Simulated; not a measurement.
The reference is BeTe in the zinc blende structure (space group F-43m, No. 216; a = 5.6044 Å).

Structures relaxed with plane-wave PAW DFT at the PBEsol level (unnamed code 420 eV), no spin-orbit coupling.

Base:

Simulated powder pattern, Cu Kα1, λ = 1.54056 Å (kinematic, ideal powder, no thermal factors, no anomalous dispersion; the 10 strongest lines at most, above 2 %, up to 2θ = 90°):

| 2θ (°) | I/Imax (%) | hkl |
|---|---|---|
| 27.54 | 100 | (111) |
| 31.91 | 46 | (200) |
| 45.75 | 40 | (220) |
| 54.24 | 44 | (311) |
| 56.86 | 12 | (222) |
| 66.70 | 6.5 | (400) |
| 73.61 | 18 | (331) |
| 75.85 | 15 | (420) |
| 84.65 | 14 | (422) |

After one change:

Simulated powder pattern, Cu Kα1, λ = 1.54056 Å (kinematic, ideal powder, no thermal factors, no anomalous dispersion; the 10 strongest lines at most, above 2 %, up to 2θ = 90°):

```json
[
 {"2θ (°)": "24.28", "I/Imax (%)": "30"},
 {"2θ (°)": "24.84", "I/Imax (%)": "100"},
 {"2θ (°)": "28.59", "I/Imax (%)": "44"},
 {"2θ (°)": "40.52", "I/Imax (%)": "29"},
 {"2θ (°)": "41.23", "I/Imax (%)": "34"},
 {"2θ (°)": "47.80", "I/Imax (%)": "12"},
 {"2θ (°)": "48.42", "I/Imax (%)": "27"},
 {"2θ (°)": "48.73", "I/Imax (%)": "16"},
 {"2θ (°)": "59.19", "I/Imax (%)": "9.3"},
 {"2θ (°)": "65.70", "I/Imax (%)": "13"}
]
```

**Question.** What was done to the base?
A. x(Mg) = 0.75, 8 atoms, R3m
B. x(Mg) = 0.75, 8 atoms, Amm2
C. x(Mg) = 0.333, 6 atoms, P3m1
D. x(Mg) = 0.5, 8 atoms, I-42d

**Answer.** A, x(Mg) = 0.75, 8 atoms, R3m. Its volume per atom is 30.37 Å³ against 22.00 Å³, and its space group is R3m (No. 160).

Each cell is one ordered arrangement of few atoms, which overstates ordering effects compared with a random alloy. No phonon test of stability was made.
